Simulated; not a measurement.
## Response to strain in MgS

Take MgS in the rock salt structure (space group Fm-3m, No. 225; a = 5.230 Å) as the base. Axes: x, y, z lie along the cube axes.

Strains are applied to the cell and any free atomic positions relax.

Calculations: DFT with PBE, PAW potentials and a 420 eV plane-wave cutoff, no spin-orbit coupling.

Notes on the quantities. energy relative to the base: free energy F.

| uniaxial strain ε_zz (%) | energy relative to the base (meV/atom) |
|---|---|
| -3 | 7.9 |
| -2.5 | 5.4 |
| -2 | 3.4 |
| -1.5 | 1.9 |
| -1 | 0.8 |
| -0.5 | ? |
| 0 | 0.0 |

Task: Fit ΔE = Aε² + Bε³ (ε in %) to the rows shown and predict the withheld row.

Result: Least squares on the printed values gives A = 0.796 and B = -0.027 meV/atom (largest residual 0.0 meV/atom); this predicts 0.2 meV/atom, and the run gives 0.2 meV/atom, in agreement.

Whether these cells are dynamically stable was not tested.
